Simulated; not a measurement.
Start of a relaxation of antipolar orthorhombic HfO2 with Al and Ta, 48 sites, prepared with a machine-learned potential:

```yaml
crystal:
  lattice:
    - [10.21160, 0.00000, 0.00000]
    - [0.00000, 10.09349, 0.00000]
    - [0.00000, 0.00000, 5.26872]
  atoms:
    - { symbol: Al, position: [0.39526, 0.13404, 0.43893] }
    - { symbol: Hf, position: [0.87363, 0.11634, 0.46107] }
    - { symbol: Hf, position: [0.12508, 0.88391, 0.54672] }
    - { symbol: Hf, position: [0.61601, 0.88693, 0.53307] }
    - { symbol: Hf, position: [0.37208, 0.89115, 0.96594] }
    - { symbol: Hf, position: [0.86890, 0.88222, 0.96157] }
    - { symbol: Ta, position: [0.12913, 0.11003, 0.04605] }
    - { symbol: Hf, position: [0.62392, 0.11641, 0.02954] }
    - { symbol: Hf, position: [0.13575, 0.37742, 0.53090] }
    - { symbol: Hf, position: [0.62658, 0.38634, 0.53240] }
    - { symbol: Hf, position: [0.37300, 0.61759, 0.46297] }
    - { symbol: Hf, position: [0.87418, 0.61451, 0.46319] }
    - { symbol: Hf, position: [0.12419, 0.61270, 0.03673] }
    - { symbol: Hf, position: [0.62079, 0.61817, 0.03620] }
    - { symbol: Hf, position: [0.37847, 0.37660, 0.95709] }
    - { symbol: Hf, position: [0.87652, 0.38544, 0.96507] }
    - { symbol: O, position: [0.49958, 0.48138, 0.25753] }
    - { symbol: O, position: [0.00065, 0.47539, 0.25956] }
    - { symbol: O, position: [0.00413, 0.51266, 0.73857] }
    - { symbol: O, position: [0.50118, 0.52255, 0.73691] }
    - { symbol: O, position: [0.25276, 0.51350, 0.76072] }
    - { symbol: O, position: [0.75253, 0.52269, 0.76014] }
    - { symbol: O, position: [0.25051, 0.47586, 0.24011] }
    - { symbol: O, position: [0.75023, 0.48022, 0.23675] }
    - { symbol: O, position: [0.23713, 0.01908, 0.78086] }
    - { symbol: O, position: [0.74591, 0.02165, 0.73431] }
    - { symbol: O, position: [0.24571, 0.98498, 0.28168] }
    - { symbol: O, position: [0.74707, 0.97975, 0.25611] }
    - { symbol: O, position: [0.00033, 0.98075, 0.23255] }
    - { symbol: O, position: [0.49302, 0.99030, 0.24278] }
    - { symbol: O, position: [0.49285, 0.02763, 0.75298] }
    - { symbol: O, position: [0.99585, 0.02208, 0.76464] }
    - { symbol: O, position: [0.31854, 0.27666, 0.61981] }
    - { symbol: O, position: [0.81202, 0.28870, 0.62681] }
    - { symbol: O, position: [0.18914, 0.71020, 0.37436] }
    - { symbol: O, position: [0.69037, 0.71412, 0.37087] }
    - { symbol: O, position: [0.44109, 0.71671, 0.13283] }
    - { symbol: O, position: [0.93989, 0.71047, 0.12548] }
    - { symbol: O, position: [0.06992, 0.27563, 0.88070] }
    - { symbol: O, position: [0.56346, 0.29115, 0.87025] }
    - { symbol: O, position: [0.06260, 0.20711, 0.37010] }
    - { symbol: O, position: [0.55661, 0.21744, 0.36481] }
    - { symbol: O, position: [0.43746, 0.79036, 0.63145] }
    - { symbol: O, position: [0.94040, 0.78734, 0.62738] }
    - { symbol: O, position: [0.19209, 0.78256, 0.87280] }
    - { symbol: O, position: [0.68646, 0.79070, 0.86910] }
    - { symbol: O, position: [0.30737, 0.20767, 0.13253] }
    - { symbol: O, position: [0.80963, 0.21291, 0.12710] }
```

These are PBE (plane waves to 420 eV, PAW) values and carry that method's errors. No spin–orbit coupling; the runs are not spin-polarised. Its k-point mesh 2×2×4, Fermi–Dirac width 0.01 eV.

Held fixed: nothing of the cell; free forces relaxed under 0.03 eV/Å.

Q: What does it relax into, and how much energy is released?

A: The energy falls by 0.197 eV, and the end has space group P1.

```yaml
crystal:
  lattice:
    - [10.16284, 0.06060, -0.05646]
    - [0.05990, 10.02775, -0.03640]
    - [-0.02913, -0.01900, 5.24865]
  atoms:
    - { symbol: Al, position: [0.39287, 0.12880, 0.43831] }
    - { symbol: Hf, position: [0.87392, 0.11455, 0.46230] }
    - { symbol: Hf, position: [0.12622, 0.88703, 0.54832] }
    - { symbol: Hf, position: [0.61657, 0.88787, 0.52886] }
    - { symbol: Hf, position: [0.37323, 0.89129, 0.96487] }
    - { symbol: Hf, position: [0.87052, 0.88263, 0.96212] }
    - { symbol: Ta, position: [0.12965, 0.11262, 0.05069] }
    - { symbol: Hf, position: [0.62303, 0.11596, 0.02488] }
    - { symbol: Hf, position: [0.13549, 0.37792, 0.53144] }
    - { symbol: Hf, position: [0.62621, 0.38562, 0.52817] }
    - { symbol: Hf, position: [0.37318, 0.61724, 0.46171] }
    - { symbol: Hf, position: [0.87455, 0.61414, 0.46475] }
    - { symbol: Hf, position: [0.12396, 0.61267, 0.03555] }
    - { symbol: Hf, position: [0.62148, 0.61770, 0.03299] }
    - { symbol: Hf, position: [0.37864, 0.37568, 0.95759] }
    - { symbol: Hf, position: [0.87711, 0.38368, 0.96602] }
    - { symbol: O, position: [0.49910, 0.47931, 0.25405] }
    - { symbol: O, position: [0.00084, 0.47345, 0.26096] }
    - { symbol: O, position: [0.00441, 0.51435, 0.73845] }
    - { symbol: O, position: [0.50155, 0.52377, 0.73355] }
    - { symbol: O, position: [0.25357, 0.51483, 0.76125] }
    - { symbol: O, position: [0.75327, 0.52441, 0.76019] }
    - { symbol: O, position: [0.25012, 0.47496, 0.23978] }
    - { symbol: O, position: [0.74961, 0.47742, 0.23612] }
    - { symbol: O, position: [0.23551, 0.02043, 0.78890] }
    - { symbol: O, position: [0.74421, 0.02298, 0.73177] }
    - { symbol: O, position: [0.25333, 0.99110, 0.30047] }
    - { symbol: O, position: [0.75051, 0.97704, 0.25625] }
    - { symbol: O, position: [0.00624, 0.97703, 0.23381] }
    - { symbol: O, position: [0.49780, 0.98531, 0.23253] }
    - { symbol: O, position: [0.48770, 0.03291, 0.74131] }
    - { symbol: O, position: [0.99492, 0.02645, 0.77127] }
    - { symbol: O, position: [0.31813, 0.27433, 0.62031] }
    - { symbol: O, position: [0.81380, 0.28856, 0.62516] }
    - { symbol: O, position: [0.18653, 0.71155, 0.37557] }
    - { symbol: O, position: [0.68808, 0.71229, 0.37258] }
    - { symbol: O, position: [0.43809, 0.71494, 0.13297] }
    - { symbol: O, position: [0.93628, 0.70804, 0.12331] }
    - { symbol: O, position: [0.07090, 0.27802, 0.88359] }
    - { symbol: O, position: [0.56640, 0.29266, 0.86843] }
    - { symbol: O, position: [0.06059, 0.20667, 0.37353] }
    - { symbol: O, position: [0.55598, 0.21463, 0.36285] }
    - { symbol: O, position: [0.43582, 0.79177, 0.63174] }
    - { symbol: O, position: [0.93832, 0.79011, 0.62509] }
    - { symbol: O, position: [0.19059, 0.78363, 0.87687] }
    - { symbol: O, position: [0.68357, 0.79280, 0.87133] }
    - { symbol: O, position: [0.30703, 0.20816, 0.13281] }
    - { symbol: O, position: [0.81057, 0.21069, 0.12462] }
```
